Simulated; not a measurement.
The structure below was relaxed with PBEsol, no spin-orbit coupling.

```
NbC2
1.0
    4.17693     0.00000     0.00000
   -2.08846     3.61733     0.00000
    0.00000     0.00000     5.54268
Nb C
3 6
Direct
  0.50000   0.00000   0.00000
  0.50000   0.50000   0.33333
  0.00000   0.50000   0.66667
  0.12022   0.24043   0.00000
  0.87978   0.12022   0.33333
  0.75957   0.87978   0.66667
  0.87978   0.75957   0.00000
  0.12022   0.87978   0.33333
  0.24043   0.12022   0.66667
```

Task: Find the space group and the Wyckoff positions.

Result: Space group P6₂22 (No. 180); a = b = 4.177 Å, c = 5.543 Å, α = β = 90.00°, γ = 120.00°

```tsv
atom	site	symmetry	x	y	z
Nb	3c	222	0.5000	0.0000	0.0000
C	6i	..2	0.1202	0.2404	0.0000
```

Task: Describe the coordination.

Result: The crystal has 9 atoms in its conventional cell. Cell: a = 4.1769 Å, b = 4.1769 Å, c = 5.5427 Å, α = 90.00°, β = 90.00°, γ = 120.00°. Nb is surrounded by 8 C at 2.262–2.321 Å and 2 C at 2.748 Å and 4 Nb at 2.788 Å. C is surrounded by 1 C at 1.739 Å and 2 C at 2.042 Å and 4 Nb at 2.262–2.321 Å and 1 Nb at 2.748 Å (no clear gap to further neighbours). (Neighbours: up to the widest gap in distance over summed covalent radii, below 1.35, at either atom; cation-cation and far metal-metal contacts left out.)

Stability against distortions was not tested. All final runs are without spin polarisation. An odd electron count without spin: NbC2. The cell was made from NbSi2 by this change: Si → C; the result is a hypothetical phase, not in the database extracts checked.
